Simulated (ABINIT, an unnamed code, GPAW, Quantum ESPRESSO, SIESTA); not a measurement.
# Si2Mo (I4/mmm, 3 atoms in the cell) computed with different codes at matched settings

Self-consistent single point, at a second geometry (lattice scaled by 0.98). First geometry:

```
CELL_PARAMETERS angstrom
     -1.61495     1.61495     3.93936
      1.61495    -1.61495     3.93936
      1.61495     1.61495    -3.93936
ATOMIC_POSITIONS crystal
  Si 0.66457 0.66457 0.00000
  Si 0.33543 0.33543 0.00000
  Mo 0.00000 0.00000 0.00000
```

Shared settings, as the unnamed code writes them: kpoints.mp_grid.grid = 14 14 14; scf.occupations.method = gaussian; scf.occupations.width = 0.272 eV. Potentials and cutoffs stand in the table.

```tsv
code	model	ΔF from the first geometry (meV/atom)	pressure (GPa)	largest force (eV/Å)	cutoff
unnamed code	PBE, PAW files	24.8	12.22	0.191	420 eV
SIESTA	GGA PBE, numerical atomic orbitals DZP, PseudoDojo PBE standard norm-conserving potentials (rewritten from UPF to PSML)	28.8	13.05	0.212	grid 300 Ry
GPAW	PBE, GPAW PAW datasets PBE (gpaw-data 1.0.1)	28.0	12.84	0.213	550 eV
ABINIT	PBE, PAW (JTH v2.0 PBE PAW)	25.2	12.32	0.195	20 Ha
Quantum ESPRESSO	PBE, GBRV 1.5 ultrasoft (PBE) pseudopotentials	23.7	11.91	0.191	40 Ry
```

On the unnamed code's run: spin polarisation is off.

The spread over the programs that give each value: ΔF from the first geometry within 5.1 meV/atom; pressure within 1.14 GPa; largest force within 0.022 eV/Å.

SIESTA uses small atom-centred bases, whose incompleteness enters pressures, forces and empty levels differently from a plane-wave cutoff. The unnamed code's pressure is given at a fixed set of plane waves, as the other plane-wave codes print theirs.

The starting cell comes from a database of computed structures (which also holds hypothetical and non-ambient phases and stackings), without a prior relaxation at this level. Its lattice was rescaled by a random factor within 2.5 % of one. For this run, on top of that: lattice scaled by 0.98.

Left out of this page: Elk and FLEUR (not drawn, or without a comparable value).

Keys are those of the unnamed code.
